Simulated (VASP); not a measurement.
**CsCl: energy against strain**

CsCl (CsCl type, Pm-3m, 33.785 Å³/atom and stress up to 0.02 GPa in the relaxed cell, cube axes along x, y and z) under an equal strain ε along x and y, with z held. PBEsol in VASP (plane waves, PAW), 480 eV, 8×8×8 Γ-centred mesh, Gaussian smearing 0.05 eV; ions are relaxed, or left where forces stay under 0.02 eV/Å, within the symmetry of each cell.

Here s stands for strain and y for E less E0.

```csv
strain (%),E less E0 (meV/atom)
-3.00,?
-1.50,2.45
-1.00,1.11
-0.50,0.30
0.00,0.00
0.50,0.19
1.00,0.86
1.50,1.98
```

Question: Using a parabola, estimate the missing y at s = -3.00 from the other rows, showing the fit.

Answer: Least squares gives y = 0.000 - 0.1443·s + 0.9848·s². Residuals (row less fit): 0.018, -0.019, -0.018, 0.000, 0.016, 0.019, -0.019; standard error 0.023 (degrees of freedom: 4). Twice the quadratic coefficient over the volume, 2 × 0.9848 meV × 10⁴ × 0.1602 / 33.785 Å³, is the elastic constants 2(C11 + C12) = 93.4 ± 0.9 GPa (± standard error of the fit, which holds the terms cut off). At the withheld row, y = 0.000 - 0.1443 × (-3.0) + 0.9848 × (-3.0)² = 9.296 meV/atom. The calculation gives 9.89 meV/atom, 0.594 meV/atom above the prediction (6.0 % of the range of y in the table). The row lies outside the fitted rows, so this is an extrapolation. From the scatter of the fitted rows alone, a prediction at this place has a standard error of 0.086 meV/atom, so the miss is 6.9 times that.

A polynomial of degree 3 through the 12 other runs of the series gives 9.87 there, so most of the miss is curvature that the fit leaves out. Rows are the converged runs of the series near zero and its far end, less any whose ions stayed unrelaxed beside relaxed ones; series whose fitted rows scatter by over a few per cent of the range, as at a crossing or softening among them, aren't shown in this form. Most that stay on the fit to the last digits aren't either.
